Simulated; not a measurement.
```yaml
crystal:
  lattice:
    - [7.59097, 0.00000, 0.00000]
    - [0.00000, 7.15444, 0.00000]
    - [0.00000, 0.00000, 17.83309]
  atoms:
    - { symbol: Cd, position: [0.99444, 0.00261, 0.00389] }
    - { symbol: Se, position: [0.00293, 0.37606, 0.00060] }
    - { symbol: Cd, position: [0.67223, 0.50261, 0.00389] }
    - { symbol: Se, position: [0.66374, 0.87606, 0.00060] }
    - { symbol: Cd, position: [0.49811, 0.00184, 0.12345] }
    - { symbol: Se, position: [0.50127, 0.37710, 0.12490] }
    - { symbol: Cd, position: [0.16855, 0.50184, 0.12345] }
    - { symbol: Se, position: [0.16539, 0.87710, 0.12490] }
    - { symbol: Cd, position: [0.99882, 0.00213, 0.24749] }
    - { symbol: Se, position: [0.00112, 0.37785, 0.24657] }
    - { symbol: Cd, position: [0.66784, 0.50213, 0.24749] }
    - { symbol: Se, position: [0.66555, 0.87785, 0.24657] }
    - { symbol: Cd, position: [0.49970, 0.00149, 0.36992] }
    - { symbol: Se, position: [0.50037, 0.37727, 0.36992] }
    - { symbol: Cd, position: [0.16696, 0.50149, 0.36992] }
    - { symbol: Se, position: [0.16630, 0.87727, 0.36992] }
    - { symbol: Cd, position: [0.99882, 0.00213, 0.49235] }
    - { symbol: Se, position: [0.00112, 0.37785, 0.49326] }
    - { symbol: Cd, position: [0.66784, 0.50213, 0.49235] }
    - { symbol: Se, position: [0.66555, 0.87785, 0.49326] }
    - { symbol: Cd, position: [0.49811, 0.00184, 0.61639] }
    - { symbol: Se, position: [0.50127, 0.37710, 0.61494] }
    - { symbol: Cd, position: [0.16855, 0.50184, 0.61639] }
    - { symbol: Se, position: [0.16539, 0.87710, 0.61494] }
    - { symbol: Cd, position: [0.99444, 0.00261, 0.73594] }
    - { symbol: Se, position: [0.00293, 0.37606, 0.73924] }
    - { symbol: Cd, position: [0.67223, 0.50261, 0.73594] }
    - { symbol: Se, position: [0.66374, 0.87606, 0.73924] }
    - { symbol: Cd, position: [0.51615, 0.97938, 0.86992] }
    - { symbol: Te, position: [0.51021, 0.37468, 0.86992] }
    - { symbol: Cd, position: [0.15052, 0.47938, 0.86992] }
    - { symbol: Te, position: [0.15645, 0.87468, 0.86992] }
```

Level of theory: PBE (plane waves to 420 eV, PAW). Scalar-relativistic, without spin–orbit coupling; with elements this heavy it can move edges by tenths of an eV. Its k-point mesh 3×4×2, Fermi–Dirac width 0.01 eV.

Q: This cell holds two materials in layers. Name them, and give its gap.

A: A (11-20) superlattice of 7 layers of CdSe and 1 of CdTe (both in the wurtzite type), in-plane lattice that of CdSe; the cell holds Cd16Se14Te2 (CdTe held in this type, which need not be the stable form).
- strain of bulk CdTe held on this lattice, in plane and along the normal = -6.24 and -6.67 %, then +7.69 %
- PBE gap of the superlattice over the mesh and listed points off it = 0.51 eV
